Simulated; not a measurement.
The reference is PbTe in the rock salt structure (space group Fm-3m, No. 225; a = 6.5342 Å).

The values are results of r2SCAN (plane waves to 500 eV, PAW, without spin-orbit coupling), not measurements.

Before the change:

| Quantity | Result |
|---|---|
| Band gap | 1.09 eV |
| Width of the top valence band | 2.77 eV |

Perturbation: cell and atoms relaxed at a pressure of 1.5 GPa.

Q: What does the calculation give for the band gap after the change?

A: The band gap drops by 0.07 eV, from 1.09 eV to 1.02 eV.

Q: Estimate the effect on the width of the top valence band.

A: The width of the top valence band rises by 0.21 eV to 2.98 eV.

With Pb and Te present, leaving out spin-orbit coupling can change the band edges. Load acts through the strain it causes; cell and atoms are relaxed under it. Whether these cells are dynamically stable was not tested.

The program is a first-principles code.
